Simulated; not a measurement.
A computed series for LaAlO3: response to strain

The parent structure is LaAlO3 (space group R-3c, No. 167; a = 5.4131 Å, c = 13.1935 Å (hexagonal axes)). Axes: x lies along a and z along c of the hexagonal cell.

Strains are applied to the cell and any free atomic positions relax; under biaxial strain the out-of-plane vector relaxes too.

Level of theory: PBE (PAW, spin-orbit coupling left out).

| variant | shortest interatomic distance | band gap | gap character |
|---|---|---|---|
| base | 1.922 Å | 4.02 eV | indirect, F → Γ |
| biaxial strain −4.59 %, plane normal [001], relaxed out of plane | 1.868 Å | 3.45 eV | direct at Γ |
| biaxial strain +2.65 %, plane normal [001], relaxed out of plane | (withheld) | (withheld) | direct at Γ |
| isotropic strain −3.97 % | 1.837 Å | 3.79 eV | direct at Γ |
| isotropic strain +0.34 % | 1.930 Å | 4.04 eV | indirect, F → Γ |
| isotropic strain +1.09 % | 1.946 Å | 4.05 eV | indirect, F → Γ |
| uniaxial strain ε_xx = +2.33 % | 1.932 Å | 3.83 eV | direct at Γ |

Question: Complete the table.

Answer: 
- biaxial strain +2.65 %, plane normal [001], relaxed out of plane, shortest interatomic distance: 1.956 Å
- biaxial strain +2.65 %, plane normal [001], relaxed out of plane, band gap: 4.01 eV

Whether these cells are dynamically stable was not tested. Labels are those of the standard path for the cell's own space group.
